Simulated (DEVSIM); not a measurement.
# CdTe p-n junction from an implanted or diffused profile

Structure: CdTe p-n junction from an implanted or diffused profile, at 300 K.

```tsv
layer (left to right)	material	thickness (μm)	Nd (cm⁻³)	τn (s)	τp (s)
1	CdTe	15.0	1.3e15	1.1e-9	1.1e-9
```

Added acceptor profile: 2e17 cm⁻³ × exp(−(x − 0 μm)²/(2·(0.024 μm)²)). Left contact: ohmic. Right contact: ohmic. Voltage is applied to the left contact. Recombination: SRH at mid-gap. Mobility is constant in doping.

This is a model device: material constants are rounded textbook-type values typed into the input, and sizes, dopings and lifetimes were drawn at random. Values at 300 K.

```tsv
parameter	CdTe
gap (eV)	1.5
affinity (eV)	4.28
permittivity	10.2
Nc (cm⁻³)	8e17
Nv (cm⁻³)	1.8e19
μn (cm²/Vs)	1000
μp (cm²/Vs)	80
```

Simulated with DEVSIM: 1D drift-diffusion, Boltzmann statistics, complete ionisation; no tunnelling, impact ionisation, image-force lowering or self-heating.

```json
{
 "potential_step_across_the_device_at_zero_bias": "1.217 V",
 "Dark forward voltage at 1 A/cm²": "1.007 V",
 "Dark forward voltage at 100 A/cm²": "1.802 V"
}
```

Small-signal capacitance in reverse bias (quasi-static):

```tsv
V (V)	C (nF/cm²)
-0.4	7.77
-1	6.58
-2	5.43
-3	4.73
-4	4.25
-6	3.61
-8	3.19
-10	2.89
-13	2.57
-16	2.33
-20	2.10
```

Dark reverse current:

| V (V) | J (A/cm²) |
|---|---|
| -0.40 | -1.7e-9 |
| -1.00 | -3.4e-9 |
| -2.00 | -5.7e-9 |
| -3.00 | -7.6e-9 |
| -4.00 | -9.2e-9 |
| -6.00 | -1.2e-8 |
| -8.00 | -1.4e-8 |
| -10.00 | -1.6e-8 |
| -13.00 | -1.9e-8 |
| -16.00 | -2.2e-8 |
| -20.00 | -2.5e-8 |
